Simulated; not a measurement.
# Gap of an alloy cell at several levels: alloys of the corundum type

On the PBE geometry (PBE+D3(BJ) for the tetradymite and GeS types) and on sampled points; hybrids on coarser meshes. Materials are held in the type, stacking or cell named, stable or not, often strained; cubic perovskites are untilted by symmetry. Rows are the cases that had run and converged at both levels, not a random draw. Left out are cells that changed their structure type and some materials kept out of this collection; a table shows part of the rows.

Plane-wave PAW runs of the program at 420 eV; SOC marks spin–orbit coupling, which the other levels lack. These are levels of theory set side by side, not measurements.

```tsv
system	PBE (eV)	HSE06	PBE+SOC
(1) GaSc3O6 (20 atoms)	3.76	5.50	–
(2) GaIn7O12 (20 atoms)	1.04	2.53	1.04
(3) Ga3IrO6 (40 atoms)	0.12	–	?
(4) GaIr7O12 (20 atoms)	0.69	?	?
(5) Ga3IrO6 (20 atoms)	0.00	1.63	0.00
```

Question: Complete the blanks.

Answer: 
- (3) Ga3IrO6 (40 atoms), PBE+SOC: 0.05
- (4) GaIr7O12 (20 atoms), HSE06: 2.43
- (4) GaIr7O12 (20 atoms), PBE+SOC: 0.69
